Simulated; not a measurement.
Input:

End structure of a constructed model of the (111) surface of silicon, 3x3 dimer-adatom-stacking-fault structure (bottom of the slab: one F an atom):

```yaml
crystal:
  lattice:
    - [11.60362, 0.00000, 0.00000]
    - [5.80181, 10.04903, 0.00000]
    - [0.00000, 0.00000, 26.50000]
  atoms:
    - { symbol: Si, position: [0.11111, 0.11111, 0.37102] }
    - { symbol: Si, position: [0.11111, 0.44444, 0.37102] }
    - { symbol: Si, position: [0.11111, 0.77778, 0.37102] }
    - { symbol: Si, position: [0.44444, 0.11111, 0.37102] }
    - { symbol: Si, position: [0.44444, 0.44444, 0.37102] }
    - { symbol: Si, position: [0.44444, 0.77778, 0.37102] }
    - { symbol: Si, position: [0.77778, 0.11111, 0.37102] }
    - { symbol: Si, position: [0.77778, 0.44444, 0.37102] }
    - { symbol: Si, position: [0.77778, 0.77778, 0.37102] }
    - { symbol: Si, position: [0.22222, 0.22222, 0.40082] }
    - { symbol: Si, position: [0.22222, 0.55556, 0.40082] }
    - { symbol: Si, position: [0.22222, 0.88889, 0.40082] }
    - { symbol: Si, position: [0.55556, 0.22222, 0.40082] }
    - { symbol: Si, position: [0.55556, 0.55556, 0.40082] }
    - { symbol: Si, position: [0.55556, 0.88889, 0.40082] }
    - { symbol: Si, position: [0.88889, 0.22222, 0.40082] }
    - { symbol: Si, position: [0.88889, 0.55556, 0.40082] }
    - { symbol: Si, position: [0.88889, 0.88889, 0.40082] }
    - { symbol: Si, position: [0.21935, 0.21935, 0.48966] }
    - { symbol: Si, position: [0.21935, 0.56130, 0.48966] }
    - { symbol: Si, position: [0.21117, 0.89442, 0.49358] }
    - { symbol: Si, position: [0.56130, 0.21935, 0.48966] }
    - { symbol: Si, position: [0.55240, 0.55240, 0.48819] }
    - { symbol: Si, position: [0.55240, 0.89520, 0.48819] }
    - { symbol: Si, position: [0.89442, 0.21117, 0.49358] }
    - { symbol: Si, position: [0.89520, 0.55240, 0.48819] }
    - { symbol: Si, position: [0.89442, 0.89442, 0.49358] }
    - { symbol: Si, position: [0.00000, 0.00000, 0.53547] }
    - { symbol: Si, position: [0.99823, 0.33487, 0.52160] }
    - { symbol: Si, position: [0.99823, 0.66690, 0.52160] }
    - { symbol: Si, position: [0.33487, 0.99823, 0.52160] }
    - { symbol: Si, position: [0.33333, 0.33333, 0.50820] }
    - { symbol: Si, position: [0.33487, 0.66690, 0.52160] }
    - { symbol: Si, position: [0.66690, 0.99823, 0.52160] }
    - { symbol: Si, position: [0.66690, 0.33487, 0.52160] }
    - { symbol: Si, position: [0.66667, 0.66667, 0.50662] }
    - { symbol: Si, position: [0.00134, 0.39166, 0.60893] }
    - { symbol: Si, position: [0.00134, 0.60700, 0.60893] }
    - { symbol: Si, position: [0.39166, 0.00134, 0.60893] }
    - { symbol: Si, position: [0.33333, 0.33333, 0.59578] }
    - { symbol: Si, position: [0.39166, 0.60700, 0.60893] }
    - { symbol: Si, position: [0.60700, 0.00134, 0.60893] }
    - { symbol: Si, position: [0.60700, 0.39166, 0.60893] }
    - { symbol: Si, position: [0.66667, 0.66667, 0.59362] }
    - { symbol: Si, position: [0.22933, 0.22933, 0.64002] }
    - { symbol: Si, position: [0.22933, 0.54134, 0.64002] }
    - { symbol: Si, position: [0.54134, 0.22933, 0.64002] }
    - { symbol: Si, position: [0.45888, 0.77056, 0.63755] }
    - { symbol: Si, position: [0.77056, 0.45888, 0.63755] }
    - { symbol: Si, position: [0.77056, 0.77056, 0.63755] }
    - { symbol: Si, position: [0.33333, 0.33333, 0.68867] }
    - { symbol: Si, position: [0.66667, 0.66667, 0.68637] }
    - { symbol: F, position: [0.11032, 0.11032, 0.30988] }
    - { symbol: F, position: [0.11477, 0.44262, 0.30996] }
    - { symbol: F, position: [0.11032, 0.77936, 0.30988] }
    - { symbol: F, position: [0.44262, 0.11477, 0.30996] }
    - { symbol: F, position: [0.44262, 0.44262, 0.30996] }
    - { symbol: F, position: [0.44764, 0.77618, 0.30990] }
    - { symbol: F, position: [0.77936, 0.11032, 0.30988] }
    - { symbol: F, position: [0.77618, 0.44764, 0.30990] }
    - { symbol: F, position: [0.77618, 0.77618, 0.30990] }
```

Set-up: 61 atoms, 10.1 Å thick at the start with caps and adatoms (thin: gaps and levels are the slab's own); mesh 3x3x1; 0.025 eV smearing; dipole correction on; single point; on the structure that PBE left under its start's symmetry; no spin (no spin-polarised run to compare, though such a face may carry moments), no spin-orbit, no U. The slab shows no gap over 0.04 eV on its mesh. It is one candidate, not shown to be the stable structure of the face.

Question: Estimate the work function of the top face that r2SCAN, at the PBE geometry returns for this input.

Answer: 4.31 eV
